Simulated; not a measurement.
## Unnamed-code run on Rb2ZnF4 (P1, 7 atoms in the cell): self-consistent single point

Method of the run: LDA (PW92), PAW files made with PBE (plane waves; the unnamed code).

Input as run:

Unnamed-code input:
```yaml
crystal:
  lattice:
    - [-2.06140500, 2.06140500, 6.84127000]
    - [2.06140500, -2.06140500, 6.84127000]
    - [2.06140500, 2.06140500, -6.84127000]
  atoms:
    - { symbol: Rb, position: [0.34351900, 0.36052500, -0.00181800] }
    - { symbol: Rb, position: [0.64329300, 0.64625300, -0.00660700] }
    - { symbol: Zn, position: [-0.00198500, -0.00480500, -0.00298200] }
    - { symbol: F, position: [0.15429100, 0.14864700, 0.00652100] }
    - { symbol: F, position: [0.85265500, 0.84699400, -0.00322600] }
    - { symbol: F, position: [0.50617100, -0.00000900, 0.50361300] }
    - { symbol: F, position: [0.00205500, 0.50239600, 0.50449800] }
basis:
  ecutwfc: 420.0
kpoints:
  mp_grid: { grid: [3, 3, 4] }
hamiltonian:
  xc: lda
  pseudopotentials: { paw: { folder: ./paw }, kind: paw }
scf:
  occupations: { method: fixed }
output:
  forces: true
  eigenvalues: true
  stress: true
```

The program printed (abridged):

```
WARN dft: RAYON_NUM_THREADS=1 ignored (pool sized by the plan → 1); use --threads N
basis.fft_grid_basis auto: the FFT boxes are laid along the combinations [[1, 0, 1], [0, 1, 1], [0, 0, 1]] of the cell's own vectors, 4.123, 4.123 and 7.437 Å …
Pseudopotentials: kind: paw
Pseudopotential: Rb, paw, valence charge 9
Pseudopotential: Zn, paw, valence charge 12
Pseudopotential: F, paw, valence charge 7
Crystal: 7 atoms, lattice volume = 116.285 Å³
Basis set: ecut = 420 eV, 2275 PW (Γ), FFT grids on a1+a3, a2+a3, a3
Bands: 36, of which v1, the nominal top of the filled ones, is band 29 counted from 1 (28 counted from 0)
Symmetry: 1 space group operations
Space group: P1 (ITA 1), of the structure as read, at distance tolerance 4.9e-5 Å
k-points: 19 of 36 (time reversal used)
PAW frozen core: Rb, regenerated for the run's functional, and the local potential with it
PAW frozen core: Zn, regenerated for the run's functional, and the local potential with it
PAW frozen core: F, regenerated for the run's functional, and the local potential with it
Initial density: superposition of atomic densities (chi_scale 0.1, normalization cell, long waves kept (reshape's long-wave potential 0.22 eV rms))
Initial wavefunctions: pseudopotential atomic-orbital guess
Eigensolver: davidson
Functional: x = slater, c = lda
SCF iter   1: F=—  HF=-12780.569547 eV  |F-HF|=—  |Δ(HF+E_count)|=         —  Δρ=1.98e-1  dr2=3.76e1  ethr=3.10e-3  ⟨swp⟩=5.0  Hψ=2907  notcnv=0  defer=95
all-band conjugate gradients solve this SCF's bands
preconditioner: auto → Resta (q_TF=auto, 2.430 Å⁻¹)
SCF iter   2: F=—  HF=-12771.463253 eV  |F-HF|=—  |Δ(HF+E_count)|=    9.11e0  Δρ=7.11e-2  dr2=3.61e0  ethr=3.10e-3  ⟨swp⟩=4.0  Hψ=1889  notcnv=0  defer=87
SCF iter   3: F=—  HF=-12770.464129 eV  |F-HF|=—  |Δ(HF+E_count)|=   9.99e-1  Δρ=2.26e-2  dr2=8.97e-1  ethr=3.10e-3  ⟨swp⟩=2.0  Hψ=1402  notcnv=0  defer=84
SCF iter   4: F=—  HF=-12770.166190 eV  |F-HF|=—  |Δ(HF+E_count)|=   2.98e-1  Δρ=1.05e-2  dr2=1.22e-1  ethr=1.55e-3  ⟨swp⟩=2.5  Hψ=1357  notcnv=0  defer=87
SCF iter   5: F=—  HF=-12770.136187 eV  |F-HF|=—  |Δ(HF+E_count)|=   3.00e-2  Δρ=4.00e-3  dr2=1.87e-2  ethr=2.11e-4  ⟨swp⟩=2.9  Hψ=1093  notcnv=0  defer=95
SCF iter   6: F=—  HF=-12770.123211 eV  |F-HF|=—  |Δ(HF+E_count)|=   1.30e-2  Δρ=1.38e-3  dr2=1.38e-3  ethr=3.23e-5  ⟨swp⟩=2.8  Hψ=1186  notcnv=0  defer=95
SCF iter   7: F=—  HF=-12770.123331 eV  |F-HF|=—  |Δ(HF+E_count)|=   1.20e-4  Δρ=7.55e-4  dr2=3.64e-4  ethr=2.38e-6  ⟨swp⟩=2.2  Hψ=1195  notcnv=0  defer=95
SCF iter   8: F=—  HF=-12770.123385 eV  |F-HF|=—  |Δ(HF+E_count)|=   5.34e-5  Δρ=5.92e-4  dr2=2.44e-4  ethr=6.28e-7  ⟨swp⟩=2.0  Hψ=1181  notcnv=0  defer=95
SCF iter   9: F=—  HF=-12770.123321 eV  |F-HF|=—  |Δ(HF+E_count)|=   6.39e-5  Δρ=5.43e-5  dr2=4.07e-6  ethr=4.21e-7  ⟨swp⟩=2.1  Hψ=1100  notcnv=0  defer=80
SCF iter  10: F=—  HF=-12770.123313 eV  |F-HF|=—  |Δ(HF+E_count)|=   7.52e-6  Δρ=1.24e-5  dr2=2.55e-7  ethr=7.02e-9  ⟨swp⟩=2.0  Hψ=1010  notcnv=0  defer=74
SCF iter  11: F=-12770.123313 eV  HF=-12770.123313 eV  |F-HF|=2.73e-8  |Δ(HF+E_count)|=   1.10e-7  Δρ=7.93e-6  dr2=4.95e-8  ethr=1.72e-10  ⟨swp⟩=13.6  Hψ=4099  notcnv=0
SCF 1 converged in 11 iterations: F = -12770.123313 eV  dr2 = 4.95e-8
SCF converged after 11 iterations
Free energy (F): -12770.123313 eV
Harris-Foulkes:  -12770.123313 eV  (|F-HF|=2.73e-8)
Internal energy: -12770.123313 eV  (E = F + TS)
E sigma→0 (E₀):  -12770.123313 eV
Fermi energy:    3.306908 eV
--- Per-component energies (eV) ---
  E_band       = -238.541872
  E_kinetic    = 1294.965579
  E_local      = -6221.326600  (includes V_loc(G=0)·N_el)
  E_nonlocal   = 1571.030425
  E_hartree    = 2312.991534
  E_xc         = -624.841975
  E_vxc        = -700.205490  (∫ρ·V_xc dr)
  E_paw        = -7651.678220  (= ΣΔE_a)
  E_vpaw       = -808.990290  (= ΣTr[D̂ρ^β])
  E_aug_tail   = 0.002603  (compensation charges beyond the density's cutoff)
  E_ewald      = -3453.819327
  E_core_change = 2.552668  (= ΣΔE_core)
  E_smearing   = -0.000000  (= −TS)
  E_closure    = -0.000000  (closes the sum)
  Σ components = -12770.123313   (vs F -12770.123313, Δ=0.00e0)
--- Forces (eV/Å), atoms counted from 1 ---
  atom   1  Rb    -0.06362506     0.06801119     0.14588064
  atom   2  Rb     0.00825334     0.03784026    -0.21651158
  atom   3  Zn     0.10593308     0.04994682     0.28664130
  atom   4  F      0.00210163    -0.03382932    -0.29757202
  atom   5  F      0.05046180    -0.00429761     0.21146125
  atom   6  F      0.03102231    -0.10833498    -0.08445463
  atom   7  F     -0.13414688    -0.00933440    -0.04539675
  max |Σ_I F_I| component: 4.82e-5 eV/Å
--- Stress (GPa, compression-positive) ---
       -3.722012      -0.024792      -0.002879
       -0.024792      -3.728531      -0.107005
       -0.002879      -0.107005      -4.476819
  P = ⅓ Tr σ = -3.9758 GPa (-39.758 kbar)
  The stress holds the Pulay correction. Without it, at fixed plane waves, as pw.x and ABINIT print it: P = -4.3694 GPa
--- Band table (eV; the first three rows and the last of 19) ---
  k-point 0: bands = ["-20.2970", "-20.1362", "-17.3735", "-16.9394", "-16.6127", "-16.3588", "-4.6327", "-4.3532", "-4.3515", "-4.2136", "-4.2125", "-4.1629", "-0.7578", "-0.3840", "-0.3772", "-0.1316", "-0.1228", "-0.0202", "0.2639", "0.2968", [...]
  k-point 1: bands = ["-20.2333", "-20.1116", "-17.2539", "-17.0217", "-16.6422", "-16.3905", "-4.6784", "-4.5979", "-4.3824", "-4.3118", "-4.2356", "-4.1044", "-1.4749", "-1.2587", "-0.8188", "-0.4752", "-0.3833", "-0.3131", "0.6506", "1.3580", [...]
  k-point 2: bands = ["-20.1875", "-20.0874", "-17.1041", "-17.1006", "-16.6619", "-16.4016", "-4.8359", "-4.7159", "-4.6234", "-4.5405", "-4.4079", "-4.2191", "-2.2787", "-1.6690", "-0.8901", "-0.6287", "-0.4501", "-0.4393", "1.0006", "1.5511", [...]
  k-point 18: bands = ["-20.2183", "-20.1183", "-17.2338", "-17.0655", "-16.6409", "-16.3922", "-4.5352", "-4.5053", "-4.3507", "-4.3165", "-4.2584", "-4.1288", "-1.8435", "-0.8313", "-0.6084", "-0.5075", "-0.3737", "-0.2163", "0.6638", "1.1515", [...]
```

The run converged in 11 iterations.

The starting cell comes from a database of computed structures (which also holds hypothetical and non-ambient phases and stackings), without a prior relaxation at this level. Its atoms were displaced at random from the sites of space group no. 139. With a pressure of about -4 GPa the cell is away from its equilibrium volume at this level. The unnamed code's pressure includes its estimate of the finite-basis (Pulay) stress.
